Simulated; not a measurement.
A structure of MgI2 on MgI2 (MgI2 octahedral (1T); facing I atop I, which symmetry holds and which is mostly a maximum against sliding) off equilibrium:

```
CELL_PARAMETERS angstrom
      4.13330     0.00000     0.00000
     -2.06665     3.57955     0.00000
      0.00000     0.00000    27.90000
ATOMIC_POSITIONS crystal
  I  0.66667 0.33333 0.32258
  Mg 0.00000 0.00000 0.38351
  I  0.33333 0.66667 0.44444
  I  0.33333 0.66667 0.55556
  Mg 0.00000 0.00000 0.61649
  I  0.66667 0.33333 0.67742
```

Calculation: PBE+D3(BJ) (plane waves to 420 eV, PAW). No spin–orbit coupling. Its k-point mesh 9×9×1, Fermi–Dirac width 0.01 eV. A dipole correction is on.

What forces act on the atoms (eV/Å, in the order given)?


```json
[
 {"atom": "I1", "Fx": "0.000", "Fy": "0.000", "Fz": "0.093"},
 {"atom": "Mg2", "Fx": "0.000", "Fy": "0.000", "Fz": "-0.159"},
 {"atom": "I3", "Fx": "0.000", "Fy": "0.000", "Fz": "-1.945"},
 {"atom": "I4", "Fx": "0.000", "Fy": "0.000", "Fz": "1.945"},
 {"atom": "Mg5", "Fx": "0.000", "Fy": "0.000", "Fz": "0.159"},
 {"atom": "I6", "Fx": "0.000", "Fy": "0.000", "Fz": "-0.093"}
]
```
